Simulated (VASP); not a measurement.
## BaS: energy against volume

BaS (rock salt, Fm-3m, 32.193 Å³/atom and stress up to 0.01 GPa in the relaxed cell, cube axes along x, y and z) under an equal strain ε along all three axes. PBEsol in VASP (plane waves, PAW), 480 eV, 8×8×8 Γ-centred mesh, Gaussian smearing 0.05 eV; ions are relaxed, or left where forces stay under 0.02 eV/Å, within the symmetry of each cell.

Here V stands for volume and E for E less E0.

```
volume (Å³/atom)  E less E0 (meV/atom)  pressure (GPa)
----------------  --------------------  --------------
30.3000                          18.09            3.19
30.7661                          10.04            2.30
31.2370                           4.42            1.48
31.7127                           1.12            0.71
32.1932                           0.00           -0.01
32.6785                           0.97           -0.67
33.1687                           3.91           -1.29
33.6637                           8.71           -1.86
34.1637                          15.29           -2.39
35.1783                              ?               ?
```

Q: Fit E against V with the third-order Birch-Murnaghan form, a cubic in V^(-2/3), and predict the withheld value at V = 35.1783.

A: With u = V^(-2/3) - 0.0989, the rows have u = 0.0039896, 0.0029478, 0.0019216, 0.0009109, -0.0000848, -0.0010655, -0.0020318, -0.0029838, -0.0039219. Least squares gives E = 0.016 + 236.2·u + 1064675·u² + 2926022·u³. Residuals (row less fit): 0.000, 0.001, -0.002, 0.003, -0.004, 0.000, 0.003, -0.002, 0.001; standard error 0.003 (degrees of freedom: 5). Its minimum lies at u = -0.0001110, so V0 = (0.0987890)^(-3/2) = 32.21. There d²E/du² = 2127000 and d³E/du³ = 1.756e7, so B0 = (4/9) × 32.21^(-7/3) × 2127000 × 0.160218 = 45.9 GPa (the last factor turns the table's units into GPa), and B0' = 4 + (2/3) × 0.0987890 × (1.756e7)/2127000 = 4.5. B0' rests on the cubic coefficient alone and has a standard error well below 0.1 from these residuals. At the withheld row, u = -0.0057570, so E = 0.016 + 236.2 × (-0.0057570) + 1064675 × (-0.0057570)² + 2926022 × (-0.0057570)³ = 33.384 meV/atom. The calculation gives 33.39 meV/atom, 0.006 meV/atom above the prediction (0.0 % of the range of E in the table). The row lies outside the fitted rows, so this is an extrapolation. The scatter of the fitted rows lies at the last printed digit.

Other structures, which can take over under pressure, weren't tried. The same form fitted to the pressure column gives B0' = 4.5; series where the two differ by over 0.4 aren't shown. Rows are the converged runs of the series near zero and its far end, less any whose ions stayed unrelaxed beside relaxed ones; series whose fitted rows scatter by over a few per cent of the range, as at a crossing or softening among them, aren't shown in this form.
